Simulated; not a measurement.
Band offset of CdS/CdSe (001) on CdSe by the potential line-up, from a (001) superlattice of 16 double layers of CdS and 4 of CdSe (both in the zinc blende type), in-plane lattice that of CdSe; the cell holds Cd20S16Se4 (CdS and CdSe held in this type, which need not be the stable form). Offsets are the edge of CdSe less that of CdS.

Values marked by level come from PBE (plane waves to 420 eV, PAW); HSE06 (plane waves to 420 eV, PAW); HSE06 with spin-orbit coupling (plane waves to 420 eV, PAW). Geometries and values that name no level are of the first. Values not marked SOC have no spin–orbit coupling; PBE gaps are too small against experiment. Its k-point mesh 6×6×1, Fermi–Dirac width 0.01 eV. HSE06 ran on meshes of its own (4×4×1, 5×5×4, 5×5×3, 4×4×3); its edges and gaps are taken over the mesh and over extra points off it, mostly where PBE has its edges.

```csv
quantity (eV),CdS,CdSe
valence edge over the bulk's mean potential (HSE06),0.275,-0.226
conduction edge over the same (HSE06),2.067,1.184
```

In the superlattice the mean electrostatic potential energy in CdSe lies +0.681 eV against that in CdS (PBE).

Work out the offsets.

Valence: -0.226 − (0.275) + (+0.681) = +0.18 eV. Conduction: 1.184 − (2.067) + (+0.681) = -0.20 eV.
